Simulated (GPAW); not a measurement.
# σxx against uniaxial strain in rock-salt SrO (space group 225): C11 (GPAW, PBE)

```xyz
2
Lattice="0.0000 2.6027 2.6027 2.5637 0.0000 2.6027 2.5637 2.6027 0.0000" Properties=species:S:1:pos:R:3 pbc="T T T"
Sr     0.0000     0.0000     0.0000
O      2.5637     2.6027     2.6027
```

Computed with PBE, GPAW PAW datasets PBE (gpaw-data 1.0.1) (plane waves; GPAW). Settings: mode = pw; ecut = 1040 eV; xc = PBE; kpts = 12 12 12; mesh shift (steps) = 0 0 0; occupations.name = fermi-dirac; occupations.width = 0.01 eV; nbands = -8; convergence.density = 1e-06 e/electron; convergence.energy = 1e-06 eV/electron; convergence.bands = -6; symmetry.symmorphic = false; symmetry.tolerance = 0.0005; maxiter = 120. The cell above is the first row's. The rows stretch one cube axis (x) by the strain ε and hold the other two. Stress is positive in tension. In all rows fractional positions and the k mesh are held.

```csv
ε (%),σxx (GPa)
-1.5,?
-1.0,-1.69
-0.5,-0.82
0.0,0.01
0.5,0.78
1.0,1.50
1.5,2.17
2.0,2.80
```

The 7 complete rows are fitted with a parabola, σxx against ε. Least squares gives σxx = 0.006 + 1.5957·ε - 0.1000·ε². Residuals (row less fit): 0.000, -0.003, 0.004, 0.001, -0.002, -0.005, 0.003; standard error 0.004 (degrees of freedom: 4). The slope at ε = 0, 1.5957 GPa per cent, gives C11 ≈ 100 × 1.5957 = 160 GPa, for the static lattice.

Q: Predict the withheld σxx at ε = -1.5 from the fit, and compare with the calculation.

A: σxx = 0.006 + 1.5957 × (-1.5) - 0.1000 × (-1.5)² = -2.613 GPa. The calculation gives -2.63 GPa, 0.017 GPa below the prediction (0.3 % of the range of σxx in the table). The row lies outside the fitted rows, so this is an extrapolation. From the scatter of the fitted rows alone, a prediction at this place has a standard error of 0.007 GPa, so the miss is 2.4 times that.

Carrying the step between the two nearest rows on in a straight line would have given -2.56, off by 0.07; series whose last step already gives the withheld value aren't shown. The reference cell has the volume at which an earlier scan in this program and functional put its minimum by a fit. The runs keep the symmetry of the cell, so they don't test it for distortions. The unstrained cell stands at a pressure of -0.01 GPa, and the constants belong to that pressure. By symmetry this strain leaves no force on the atoms; the largest in the rows is 0.000 eV/Å. Cutoffs and mesh are single choices, not tested for convergence of this quantity. Series with a scatter that would blur these digits, or in which a gap closes, are not shown. Strain series were run only where this level's volume lies within 10 % of a first guess from the measured size.
